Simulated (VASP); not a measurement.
## MgSe: transverse stress against strain

MgSe (rock salt, Fm-3m, 20.838 Å³/atom and stress up to 0.03 GPa in the relaxed cell, cube axes along x, y and z) under a strain ε along a cube axis (axis z), the other axes held. PBE in VASP (plane waves, PAW), 480 eV, 10×10×10 Γ-centred mesh, Gaussian smearing 0.05 eV; ions are relaxed, or left where forces stay under 0.02 eV/Å, within the symmetry of each cell. Stress is positive for a compressed cell.

Here s stands for strain and y for stress xx.

```csv
strain (%),stress xx (GPa)
-3.00,?
-1.50,0.56
-1.00,0.38
-0.50,0.20
0.00,0.03
0.50,-0.14
1.00,-0.31
1.50,-0.47
```

Problem. Using a straight line, estimate the missing y at s = -3.00 from the other rows, showing the fit.

Solution. Means: s 0, y 0.036. About the means, the sum of products is -2.4050 and the sum of squares of s is 7.0000; the slope is their ratio. Least squares gives y = 0.036 - 0.3436·s. Residuals (row less fit): 0.009, 0.000, -0.008, -0.006, -0.004, -0.002, 0.009; standard error 0.008 (degrees of freedom: 5). The slope gives the elastic constant C12 = 34.4 ± 0.3 GPa (± standard error of the fit, which holds the terms cut off). At the withheld row, y = 0.036 - 0.3436 × (-3.0) = 1.067 GPa. The calculation gives 1.12 GPa, 0.053 GPa above the prediction (3.3 % of the range of y in the table). The row lies outside the fitted rows, so this is an extrapolation. From the scatter of the fitted rows alone, a prediction at this place has a standard error of 0.012 GPa, so the miss is 4.4 times that.

A polynomial of degree 2 through the 12 other runs of the series gives 1.12 there, so most of the miss is curvature that the fit leaves out. Rows are the converged runs of the series near zero and its far end, less any whose ions stayed unrelaxed beside relaxed ones; series whose fitted rows scatter by over a few per cent of the range, as at a crossing or softening among them, aren't shown in this form. Most that stay on the fit to the last digits aren't either.
